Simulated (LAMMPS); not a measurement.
MD of ZrO2 (fluorite) with 30 % of Zr sites Yb and one O vacancy per two Yb, at zero pressure over temperature, 730 atoms; each row names its start.

Method: classical MD, Buckingham potential of Lewis and Catlow, J. Phys. C 18, 1149 (1985), first set, used with rigid ions (no shells), PPPM sums, short-range terms cut at 10 Å, modified for these runs by an r^-4 repulsive force inside the short-range force's maximum (LAMMPS).

| T (K), start | state | volume | enthalpy | first peak of g(r), O-Zr | coordination number of O by Yb |
|---|---|---|---|---|---|
| 1000, crystal | crystal with O moved off the starting sites; a few slow hops of O within 100 ps | 12.162 ± 0.001 Å³/atom | -34.1872 ± 0.0006 eV/atom | 2.12 Å, height 6.9 | 1.19 (counted to 3.30 Å) |
| 1200, crystal | crystal in place, with slow hops of O within 100 ps | 12.1982 ± 0.0008 Å³/atom | -34.1368 ± 0.0006 eV/atom | 2.12 Å, height 6.6 | 1.18 (counted to 3.26 Å) |
| 1500, crystal | crystal in place, with slow hops of O within 100 ps | 12.271 ± 0.002 Å³/atom | -34.054 ± 0.001 eV/atom | 2.11 Å, height 6.1 | 1.19 (counted to 3.30 Å) |
| 2000, crystal | crystal in place, with slow hops of O within 100 ps | 12.400 ± 0.002 Å³/atom | -33.923 ± 0.002 eV/atom | 2.10 Å, height 5.3 | 1.19 (counted to 3.30 Å) |

Caution: the potential ionic pair potential lewis1985a is fitted to static crystal properties with a polarisable anion, which is rigid here.

Caution: the random arrangement on this lattice is imposed, and need not be a phase that exists in equilibrium.

Caution: a run this short can hold a crystal over, or a liquid under, the potential's own melting point, which these runs don't give.

States go by the mean squared displacement: a species diffuses where it passes 1.5 Å², still rises and gives D over 1e-6 cm²/s; a crystal has left its structure where atoms lie 0.35 Å off their sites on average or a cubic box changes its shape by 3 %, or the axial ratios of another lie 8 % off the starting cell's, which the potential's own relaxation can also do.

Each row has its own random arrangement of Yb, so small differences between rows partly reflect the arrangement. Uncertainties are statistical and leave out this spread and the potential's own error.
